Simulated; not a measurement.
# Amorphous Ge-Sb-Te (Ge₁₂Sb₁₂Te₃₀)

A CHGNet melt-quench gave the starting glass, which DFT then relaxed. The hot cell started wider than the set density and was brought back towards it in steps. It is the lowest in DFT energy of 4 quenches. It is a model cell: composition and starting density were chosen by hand, and all elements were melted together. The geometry includes D3(BJ) dispersion. It was annealed in between by ab initio MD, 81 steps of 3.0 fs from 605 K.

All values below come from PBE-D3(BJ), scalar-relativistic without spin-orbit coupling, PAW (unnamed code default set, large-core Te) (plane waves to 420 eV). Geometry, pressure, stress and energy are those of the PBE run. Its sampling: a 2×2×2 Γ-centred mesh; Fermi-Dirac width 0.05 eV; no spin polarisation. The levels at the Fermi energy are partly filled. A closed spacing in one fast-quenched cell at PBE doesn't show the material to be a metal.

| Property | Value |
|---|---|
| Number of atoms in the cell | 54 |
| Density (volume relaxed, with D3(BJ)) | 6.26 g/cm³ |
| Volume per atom | 30.25 Å³ |
| Pressure on a 2×2×2 Γ-centred mesh | 2.1 kbar |
| Largest force and stress component on that mesh (the relaxation ran on one k-point at (1/4, 1/4, 1/4)) | 0.25 eV/Å and 0.3 GPa |
| Gap on a 2×2×2 Γ-centred mesh (PBE) | within the smearing (under twice its width) |

Neighbours within Ge-Ge 2.85 Å, Ge-Sb 3.12 Å, Ge-Te 3.04 Å, Sb-Sb 3.28 Å, Sb-Te 3.14 Å, Te-Te 3.31 Å count as bonded.

The mean coordination of Ge is 3.58 (6 with 3, 5 with 4, 1 with 5). The mean coordination of Sb is 3.33 (1 with 2, 7 with 3, 3 with 4, 1 with 5) and the mean coordination of Te comes out as 2.70 (1 with 1, 11 with 2, 14 with 3, 4 with 4). The mean Ge-Te bond is 2.815 Å (spread 0.084 Å, 38 counted) and the mean Sb-Te bond comes out as 2.950 Å (spread 0.077 Å, 31 counted).

Its density started from a set value of 6.03 g/cm³. The simulated quench (nominally 20 K/ps over its main leg) is rapid and tends to freeze in more defects than a deposited or slowly cooled glass has. Values belong to this one cell and scatter from quench to quench. The volume was free in the relaxation, at fixed shape. On a 2×2×2 Γ-centred mesh force components of up to 0.25 eV/Å stay, since the relaxation ran on one k-point at (1/4, 1/4, 1/4).
